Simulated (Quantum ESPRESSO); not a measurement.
Quantum ESPRESSO run on CsBr (Pm-3m, 2 atoms in the cell): self-consistent single point.

Method: PBE, PseudoDojo standard norm-conserving (PBE) pseudopotentials (plane waves; Quantum ESPRESSO).

```
CELL_PARAMETERS angstrom
      4.33816     0.00000     0.00000
      0.00000     4.33816     0.00000
      0.00000     0.00000     4.33816
ATOMIC_POSITIONS crystal
  Cs 0.00000 0.00000 0.00000
  Br 0.50000 0.50000 0.50000
```

Reference input (self-consistent single point, DFT, PBE, plane waves, PseudoDojo standard norm-conserving (PBE) pseudopotentials): ecutwfc = 50 Ry; occupations = fixed; potentials = {Cs: Cs.upf, Br: Br.upf}; K_POINTS = automatic 6 6 6 0 0 0; nbnd = 14; conv_thr = 1e-08 Ry; mixing_beta = 0.4. This run's input differs from it in these lines:

```diff
@@ -28,3 +28,3 @@
 K_POINTS automatic
-6 6 6  0 0 0
+3 3 3  0 0 0
```

Output, abridged:

```
     Self-consistent Calculation

     iteration #  1     ecut=    50.00 Ry     beta= 0.40

     Threshold (ethr) on eigenvalues was too large:
     Diagonalizing with lowered threshold

     total energy              =     -78.47123189 Ry
     estimated scf accuracy    <       0.05375527 Ry

     iteration #  2     ecut=    50.00 Ry     beta= 0.40

     total energy              =     -78.47798791 Ry
     estimated scf accuracy    <       0.00423543 Ry

     iteration #  3     ecut=    50.00 Ry     beta= 0.40

     total energy              =     -78.47867482 Ry
     estimated scf accuracy    <       0.00087628 Ry

   [... 2 blocks of this kind left out ...]

     iteration #  6     ecut=    50.00 Ry     beta= 0.40

     total energy              =     -78.47879910 Ry
     estimated scf accuracy    <       0.00000020 Ry

     iteration #  7     ecut=    50.00 Ry     beta= 0.40
     End of self-consistent calculation

     highest occupied, lowest unoccupied level (ev):     2.8339    7.2233

!    total energy              =     -78.47879935 Ry
     estimated scf accuracy    <          4.2E-09 Ry

     convergence has been achieved in   7 iterations

     Forces acting on atoms (cartesian axes, Ry/au):

     atom    1 type  1   force =     0.00000000    0.00000000    0.00000000
     atom    2 type  2   force =     0.00000000    0.00000000    0.00000000

     Total force =     0.000000     Total SCF correction =     0.000000

          total   stress  (Ry/bohr**3)                   (kbar)     P=        4.99
   0.00003389   0.00000000   0.00000000            4.99        0.00        0.00
   0.00000000   0.00003389   0.00000000            0.00        4.99        0.00
   0.00000000   0.00000000   0.00003389            0.00        0.00        4.99

   JOB DONE.
```

The run converged in 7 iterations. Against the reference run the free energy goes up by 4.7 meV/atom, the pressure hardly changes (0.45 to 0.50 GPa) and the gap on the mesh hardly changes (4.386 to 4.389 eV).

The starting cell comes from a database of computed structures (which also holds hypothetical and non-ambient phases and stackings), without a prior relaxation at this level. Its lattice was rescaled by a random factor within 2.5 % of one.
